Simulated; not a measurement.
Base system: BN in the h-BN type structure (space group P6_3/mmc, No. 194; a = 2.506 Å, c = 6.616 Å; layered, stacked along the Cartesian z axis). Axes: x lies along a and z along c of the hexagonal cell.

Computed with PBE-D3(BJ), PAW, 420 eV (no spin-orbit coupling), earlier PAW set.

Before the change:

The smallest direct gap comes out as 4.64 eV.

Modification: a pure shear with ε_xz = ε_zx = -0.0067; the atoms relax in the strained cell.

Question: How does this affect the stress?

Answer: The stress (xx, yy, zz, yz, xz, xy; compression positive) comes out as (-0.03, -0.01, 0.00, 0.00, 0.06, 0.00) GPa.

Question: How does this affect the smallest direct gap?

Answer: The smallest direct gap drops by 0.03 eV (4.64 eV → 4.61 eV).

Question: What does the calculation give for the valley order after the change?

Answer: The valley order (the lowest conduction-band minima on the path, energy above the VBM, named in the base's zone) is M (1/2, 1/2, 0) 4.24 eV; M (0, 1/2, 0) 4.24 eV; L (1/2, 1/2, 1/2) 4.65 eV; Γ 5.25 eV.

No phonon test of stability was made.
